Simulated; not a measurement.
## AlP under a change: biaxial strain −3.22 %, plane normal [110], relaxed out of plane

The reference is AlP in the zinc blende structure (space group F-43m, No. 216; a = 5.5078 Å). Axes: x, y, z lie along the cube axes.

It is then changed as follows: compressive biaxial strain of 3.22 % in the plane normal to [110], as in epitaxy on a mismatched substrate; the out-of-plane cell vector and the atoms relax.

The values are results of PBE (PAW, spin-orbit coupling left out), not measurements. Γ-centred 10×10×10 mesh, Fermi–Dirac width 0.05 eV.

```json
[
 {"quantity": "space group", "base": "F-43m (No. 216)", "changed": "Imm2 (No. 44)", "shift": "–"},
 {"quantity": "shortest interatomic distance", "base": "2.385 Å", "changed": "2.337 Å", "shift": "-0.048 Å"},
 {"quantity": "energy relative to the base (free energy F)", "base": "0 meV/atom", "changed": "+24 meV/atom", "shift": "+24 meV/atom"},
 {"quantity": "pressure (mean of the normal stresses, compression positive)", "base": "0.00 GPa", "changed": "3.80 GPa", "shift": "+3.80 GPa"},
 {"quantity": "band gap", "base": "1.63 eV", "changed": "1.09 eV", "shift": "-0.54 eV"},
 {"quantity": "gap character", "base": "–", "changed": "indirect, Γ → X", "shift": "–"},
 {"quantity": "smallest direct gap", "base": "3.09 eV", "changed": "3.05 eV", "shift": "-0.034 eV"},
 {"quantity": "valence-band top at Γ (three highest levels, from the VBM)", "base": "0.00, 0.00, 0.00 eV", "changed": "0.00, -0.14, -0.46 eV", "shift": "–"},
 {"quantity": "out-of-plane strain", "base": "–", "changed": "+2.25 %", "shift": "–"},
 {"quantity": "ratio −ε⊥/ε∥", "base": "–", "changed": "0.70", "shift": "–"},
 {"quantity": "mean in-plane stress (compression positive)", "base": "–", "changed": "+5.7 GPa", "shift": "–"}
]
```

Final structure (turned so that z lies along the plane normal):

```xyz
2
Lattice="3.7692 0.0000 0.0000 0.0000 5.3304 0.0000 1.8846 2.6652 1.9911" Properties=species:S:1:pos:R:3 pbc="T T T"
P      1.8846     3.9730     0.0000
Al     0.0000     0.0248     0.0000
```

Whether these cells are dynamically stable was not tested. Labels are those of the standard path for the cell's own space group.
